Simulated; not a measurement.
Abridged output:

```
Relaxation: its limit of steps is 50 (relax.max_steps)
Pseudopotential: Rh, paw, valence charge 17
Crystal: 1 atoms, lattice volume = 13.662 Å³
Basis set: ecut = 420 eV, 275 PW (Γ), exchange–correlation on 36×36×36 points (8 copies of the dense FFT grid, shifted against one another)
Bands: 13, of which v1, the nominal top of the filled ones, is band 9 counted from 1 (8 counted from 0)
Symmetry: 2 space group operations
k-points: 12195 of 24389
Functional: x = pbe(κ = 0.804, μ = 0.2195149727645171), c = pbe(β = 0.06672455060314922)
SCF iter   1: F=—  HF=-6402.889796 eV  |F-HF|=—  |Δ(HF+E_count)|=         —  Δρ=3.63e-3  dr2=5.40e-4  ethr=1.77e-3  ⟨swp⟩=4.9  Hψ=881290  notcnv=0
SCF iter   2: F=—  HF=-6402.889849 eV  |F-HF|=—  |Δ(HF+E_count)|=   5.26e-5  Δρ=1.87e-3  dr2=1.13e-4  ethr=3.17e-6  ⟨swp⟩=1.8  Hψ=297264  notcnv=0
SCF 1 converged in 7 iterations: F = -6402.889951 eV  dr2 = 4.61e-11
relax step   1: F+E_penalty+E_count = -6402.88995069 eV  Δ(F+E_penalty+E_count) = +0.000e0 eV  max|allowed force component| = 0.000e0 eV/Å  Δτ_max = 0.0000 Å  (7 SCF iters, accepted)
SCF converged after 7 iterations
Free energy (F): -6402.889951 eV
Internal energy: -6402.845531 eV  (E = F + TS)
E sigma→0 (E₀):  -6402.867741 eV
Entropy (-TS):   -0.044420 eV (-44.420 meV/atom)
Fermi energy:    22.567477 eV
--- Forces (eV/Å), atoms counted from 1 ---
  atom   1  Rh     0.00000000     0.00000000     0.00000000
--- Stress (GPa, compression-positive) ---
        5.835341       4.798456      -1.898526
        4.798456       7.111203       2.148075
       -1.898526       2.148075      12.232762
  P = ⅓ Tr σ = 8.3931 GPa (83.931 kbar)
--- Relaxed structure (1 steps of the walk, 1 accepted, 0 SCFs on fresh bases) ---
  atoms:
    - { symbol: Rh, position: [0.0, 0.0, 0.0] }
```

Task: What was computed, and what are the main results?

Result: Rh, 1 atom in the cell, with PBE (PAW, no spin-orbit coupling). The last SCF converged to F = -6402.889951 eV, or -6402.8900 eV per atom, at a pressure of 8.39 GPa. The total energy compares only with runs of the same code, potentials and settings.

The cells carry an imposed strain or load. No phonon test of stability was made. The final runs are not spin-polarised. The cell was made from Rh in the fcc (Cu type) structure (space group Fm-3m, No. 225) by this change: strain tensor (xx, yy, zz, yz, xz, xy) = (+0.13, −0.36, −2.64, −0.50, +0.45, −1.31) %.

Keys are those of the program.
